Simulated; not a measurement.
The starting structures come from a database of crystals and need not be the phases stable at ambient conditions.

Here is the system:

```
CrLiO2
1.0
    1.45964     0.84272     4.75091
   -1.45964     0.84272     4.75091
    0.00000    -1.68544     4.75091
Li Cr O
1 1 2
Cartesian
  0.00000   0.00000   0.00000
  0.00000   0.00000   7.12636
  0.00000   0.00000   3.44745
  0.00000   0.00000  10.80527
```

The cell is taken as given; by PBE it stands under a pressure of 4.2 GPa.

Signs of the converged moments (0: under 0.4 μB), in the order of the atoms: 0 + 0 0.

Imposed collinear ferromagnetic reference state. Couplings at constrained moments on a 10×10×10 mesh. Fermi-Dirac width 0.05 eV. Tables hold the largest couplings alone.

J is given for unit vectors with both (i,j) and (j,i) in the sum; positive is ferromagnetic.

Question: Compute, with PBE, the site moments and the largest exchange couplings.

Answer: Moments (μB, in spheres of 0.41 times each site's shortest bond): Cr2 2.40.

| site | partner | distance (Å) | neighbours | J (meV) |
|---|---|---|---|---|
| Cr2 | Cr2 | 2.92 | 6 | -11.9 |
| Cr2 | Cr2 | 5.84 | 6 | -0.41 |

Question: What do the couplings say of the ground state?

Answer: This order is not the lowest of its own couplings; among the points of the mesh they favour q = (0.000, 0.300, -0.300) (reciprocal vectors of this cell); the best wavevector may lie between mesh points.
